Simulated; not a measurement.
GaAsO₄ (P3₁21, No. 152), treated with PBEsol (plane waves, PAW).

Run with plane-wave cutoff 520 eV, 12×12×4 k mesh (along the axes of the cell as run), Fermi–Dirac smearing 0.01 eV, scalar-relativistic PAW data made under PBE.

Computed at the level's own relaxed cell.

Problem. What does this level give for the bulk modulus, c axis length, volume per atom, band gap and equilibrium lattice constant a?

Solution. 
- bulk modulus = 33.0 GPa
- c axis length = 11.468 Å
- volume per atom = 13.83 Å³/atom
- band gap = 3.31 eV (indirect)
- equilibrium lattice constant a = 5.006 Å

Note: the relaxation could not lower the start's symmetry, so the cell can be a saddle point above a distorted one; the bulk modulus comes from volumes at which shape and atoms were relaxed.

Spin–orbit coupling is not included.

The computed numbers hold no vibrational or temperature effects.
